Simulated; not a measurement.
Base system: TlBr in the zinc blende structure (space group F-43m, No. 216; a hypothetical phase, not in the database extracts checked).

Space group F-43m (No. 216); a = b = c = 7.311 Å, α = β = γ = 90.00°

```csv
atom,site,symmetry,x,y,z
Br,4c,-43m,0.2500,0.2500,0.2500
Tl,4a,-43m,0.0000,0.0000,0.0000
```
(The calculation used a cell of 2 atoms; values per cell refer to that cell.)

The other end (x = 1) is TlF in the zinc blende structure (space group F-43m, No. 216; a hypothetical phase, not in the database extracts checked): 27.00 Å³/atom, gap 2.91 eV; this end may not be an ambient phase.

The values are results of PBEsol (PAW, scalar-relativistic without spin-orbit coupling), not measurements.

Perturbation: a fraction x = 0.25 of the Br sites is given to F, ordered in a cell of 8 atoms (starting symmetry P-43m) and fully relaxed.

Starting cell:

```yaml
crystal:
  lattice:
    - [-7.02749, 0.00000, 0.00000]
    - [0.00000, -7.02749, 0.00000]
    - [0.00000, 0.00000, 7.02749]
  atoms:
    - { symbol: Br, position: [0.25000, 0.25000, 0.75000] }
    - { symbol: Br, position: [0.75000, 0.25000, 0.25000] }
    - { symbol: F, position: [0.25000, 0.75000, 0.25000] }
    - { symbol: Br, position: [0.75000, 0.75000, 0.75000] }
    - { symbol: Tl, position: [0.00000, 0.00000, 0.00000] }
    - { symbol: Tl, position: [0.50000, 0.00000, 0.50000] }
    - { symbol: Tl, position: [0.00000, 0.50000, 0.50000] }
    - { symbol: Tl, position: [0.50000, 0.50000, 0.00000] }
```

**Question.** Estimate the hole mass of the relaxed cell with x = 0.25.

**Answer.** The hole mass (degenerate bands, along [100]) comes out as 1.1, 1.4 mₑ (at X of the 8-atom cell's simple cubic zone, not of the zinc blende zone).

**Question.** What is the electron mass of the same cell?

**Answer.** The electron mass (degenerate bands, along [100]) is 0.43, 0.95 mₑ (at Γ of the 8-atom cell's zone, onto which the X points of the zinc blende zone fold).

These are small ordered cells, not random alloys; other orderings at the same x differ. Spin-orbit coupling, missing from the scalar runs, can matter with Tl. Effective masses come from finite differences of ±0.01 Å⁻¹. Whether these cells are dynamically stable was not tested.
